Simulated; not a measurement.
## A computed series for ZrSe2: thickness series

Take ZrSe₂ in the CdI2 type structure (space group P-3m1, No. 164; a = 3.789 Å, c = 6.182 Å; layered, stacked along the Cartesian z axis) as the base.

Free-standing slabs (3 atom(s) a layer) normal to the stacking axis with 15 Å of vacuum; in-plane cell relaxed.

Computed with plane-wave PAW DFT at the r2SCAN+rVV10 level (unnamed code 500 eV), no spin-orbit coupling.

Candidates:
(a) 2 layers
(b) 1 layer
(c) 3 layers

For the base:

| Property | Value |
|---|---|
| Band gap | 0.59 eV |

**Question.** Order them by band gap, lowest first.

**Answer.** (c) 3 layers (0.72 eV), (a) 2 layers (0.76 eV), (b) 1 layer (0.84 eV)

Gaps are Kohn–Sham eigenvalue differences; semilocal functionals usually give less than the measured gap. No phonon test of stability was made.
